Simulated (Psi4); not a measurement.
Psi4 1.11, HF/def2-svpd, scf_type pk: Cr(O)(S)(F)(SH) ([O]=[Cr]([F])(=[S])[SH]), 6 atoms. The geometry is a generated start, not checked to be a minimum at this level.

| Property | Value |
|---|---|
| task | energy |
| method | scf |
| basis | def2-svpd |
| memory | 7 GB |
| e_convergence | 1e-08 |
| d_convergence | 1e-07 |
| guess | auto, which took SAD (default) |
| diis_max_vecs | 10 (default) |
| scf_initial_accelerator | adiis (default) |
| basis functions | 142 |

```xyz
6

Cr     0.3699     0.0932    -0.5419
O      1.8263     0.6235    -0.5478
S      0.3388    -1.9550    -0.3149
F     -0.8097     0.4340    -1.6995
S     -0.3844     0.8541     1.4216
H     -1.3407    -0.0498     1.6825
```
Charge 0, spin multiplicity 1.

The reference run uses exact four-centre integrals (scf_type = pk). Each setting ran once; only counts and results are compared.

Settings tried, all else as in the reference:
- scf_type = dfdirj+link
- scf_type = direct
- scf_type = cd, cholesky_tolerance = 1e-05
- scf_type = cd, cholesky_tolerance = 0.0001 (default)
- scf_type = cd, cholesky_tolerance = 1e-06
- scf_type = cd, cholesky_tolerance = 0.001
- scf_type = dfdirj+snlink
- scf_type = mem_df

### Question
Sort the settings: which keep to the reference within 0.10 meV/atom in energy, and which don't?

### Answer
Within it: scf_type = direct; scf_type = cd, cholesky_tolerance = 1e-06. Outside: scf_type = dfdirj+snlink; scf_type = dfdirj+link; scf_type = cd, cholesky_tolerance = 1e-05; scf_type = mem_df; scf_type = cd, cholesky_tolerance = 0.0001 (default); scf_type = cd, cholesky_tolerance = 0.001.

```
setting                                               energy against the reference
----------------------------------------------------  ----------------------------
scf_type = direct                                             under 0.001 meV/atom
scf_type = cd, cholesky_tolerance = 1e-06                          +0.065 meV/atom
scf_type = dfdirj+snlink                                            −0.38 meV/atom
scf_type = dfdirj+link                                              −0.40 meV/atom
scf_type = cd, cholesky_tolerance = 1e-05                           +0.92 meV/atom
scf_type = mem_df                                                    +1.2 meV/atom
scf_type = cd, cholesky_tolerance = 0.0001 (default)                 +1.7 meV/atom
scf_type = cd, cholesky_tolerance = 0.001                             +42 meV/atom
```

Total energies are compared; such shifts often cancel in part in energy differences. The DFDIRJ builders fit J, which adds its shift to that of exchange. No test of the SCF solution's stability was run. Also tried and not ranked: scf_type = dfdirj+cosx (ended without SCF convergence in 100 iterations); scf_type = cd, cholesky_tolerance = 0.01 (possibly another state); scf_type = dfdirj+cosx, cosx_radial_points_final = 25, cosx_spherical_points_final = 50 (ended without SCF convergence in 100 iterations); scf_type = dfdirj+cosx, cosx_radial_points_final = 50, cosx_spherical_points_final = 194 (ended without SCF convergence in 100 iterations); scf_type = dfdirj+cosx, cosx_radial_points_final = 75, cosx_spherical_points_final = 302 (ended without SCF convergence in 100 iterations). The tolerance is a choice made for this comparison.
